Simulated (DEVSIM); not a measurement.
Structure: Ti/Ta2O5/p-Si capacitor, at 300 K.

```csv
layer (left to right),material,thickness (nm),Na (cm⁻³)
1,Ta2O5,28.0,-
2,Si,4500,1.6e16
```

Metal gate on the left, work function 4.33 eV. Fixed charge at the semiconductor interface 9.2e11 cm⁻² (in units of +e); no interface traps.

The device is made up for the run: typed textbook-type constants, with dimensions and the other settings drawn at random. Values at 300 K.

| parameter | Ta2O5 | Si |
|---|---|---|
| gap (eV) | 4.4 | 1.124 |
| affinity (eV) | 3.3 | 4.05 |
| permittivity | 24 | 11.7 |
| Nc (cm⁻³) | - | 2.86e19 |
| Nv (cm⁻³) | - | 3.1e19 |

Model (solved in DEVSIM): 1D Poisson equation in equilibrium, Boltzmann statistics, complete ionisation; no quantum confinement or tunnelling. Metal contacts follow the ideal Schottky-Mott rule: no Fermi-level pinning, no interface dipoles.

The interface trap density was swept, all else fixed.

```json
[
 {"interface trap density (cm^-2 eV^-1)": "0", "minimum of the low-frequency capacitance (μF/cm²)": "0.0458", "flat-band voltage (V)": "-0.84", "threshold voltage (band bending 2φF) (V)": "-0.03"},
 {"interface trap density (cm^-2 eV^-1)": "1e10", "minimum of the low-frequency capacitance (μF/cm²)": "0.0471", "flat-band voltage (V)": "-0.84", "threshold voltage (band bending 2φF) (V)": "-0.02"},
 {"interface trap density (cm^-2 eV^-1)": "1e11", "minimum of the low-frequency capacitance (μF/cm²)": "0.0593", "flat-band voltage (V)": "-0.85", "threshold voltage (band bending 2φF) (V)": "-0.02"},
 {"interface trap density (cm^-2 eV^-1)": "3e11", "minimum of the low-frequency capacitance (μF/cm²)": "0.0851", "flat-band voltage (V)": "-0.87", "threshold voltage (band bending 2φF) (V)": "0.00"},
 {"interface trap density (cm^-2 eV^-1)": "1e12", "minimum of the low-frequency capacitance (μF/cm²)": "0.163", "flat-band voltage (V)": "-0.92", "threshold voltage (band bending 2φF) (V)": "0.05"},
 {"interface trap density (cm^-2 eV^-1)": "2e12", "minimum of the low-frequency capacitance (μF/cm²)": "0.248", "flat-band voltage (V)": "-1.00", "threshold voltage (band bending 2φF) (V)": "0.13"}
]
```

From the first row to the last the minimum of the low-frequency capacitance goes from 0.0458 to 0.248. From the first row to the last the flat-band voltage goes from -0.84 to -1.00.
